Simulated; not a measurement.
H2 on the 1x1 (100) surface of rock-salt YN (cut with top plane N + Y), one in a 2x2 cell, energies for each (48.1 Å²). Energies are against H2(g), without zero-point or thermal terms; each row is named by its start. H2 started lying flat at each site, and symmetry kept it from tilting; upright molecules were not tried.

The numbers are results of PBE with D3(BJ) dispersion (plane waves to 420 eV, PAW), not measurements.

Task: Which site binds the flat molecule most strongly?
A) top N
B) hollow N-N-Y-Y
C) top Y

Result: C, top Y. Adsorption energies: top Y -0.13 eV; hollow N-N-Y-Y -0.09 eV; top N -0.04 eV.
